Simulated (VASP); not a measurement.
## CaO: energy against strain

CaO (rock salt, Fm-3m, 13.911 Å³/atom and stress up to 0.18 GPa in the unstrained cell, whose lattice constant was set and not relaxed, cube axes along x, y and z) under a strain ε along a cube axis (axis z), the other axes held. r2SCAN in VASP (plane waves, PAW), 600 eV, 12×12×12 Γ-centred mesh, Gaussian smearing 0.05 eV; ions are relaxed, or left where forces stay under 0.02 eV/Å, within the symmetry of each cell.

Here s stands for strain and y for E less E0.

```
strain (%)  E less E0 (meV/atom)
----------  --------------------
-3.00                          ?
-1.50                       2.56
-1.00                       1.15
-0.50                       0.30
0.00                        0.00
0.50                        0.21
1.00                        0.90
1.50                        2.02
```

**Question.** Fit y against s with a parabola, and predict the withheld value at s = -3.00.

**Answer.** Least squares gives y = 0.002 - 0.1579·s + 1.0176·s². Residuals (row less fit): 0.032, -0.028, -0.035, -0.002, 0.033, 0.038, -0.035; standard error 0.041 (degrees of freedom: 4). Twice the quadratic coefficient over the volume, 2 × 1.0176 meV × 10⁴ × 0.1602 / 13.911 Å³, is the elastic constant C11 = 234 ± 4 GPa (± standard error of the fit, which holds the terms cut off). At the withheld row, y = 0.002 - 0.1579 × (-3.0) + 1.0176 × (-3.0)² = 9.634 meV/atom. The calculation gives 10.62 meV/atom, 0.986 meV/atom above the prediction (9.3 % of the range of y in the table). The row lies outside the fitted rows, so this is an extrapolation. From the scatter of the fitted rows alone, a prediction at this place has a standard error of 0.157 meV/atom, so the miss is 6.3 times that.

A polynomial of degree 3 through the 12 other runs of the series gives 10.57 there, so most of the miss is curvature that the fit leaves out. Rows are the converged runs of the series near zero and its far end, less any whose ions stayed unrelaxed beside relaxed ones; series whose fitted rows scatter by over a few per cent of the range, as at a crossing or softening among them, aren't shown in this form. Most that stay on the fit to the last digits aren't either.
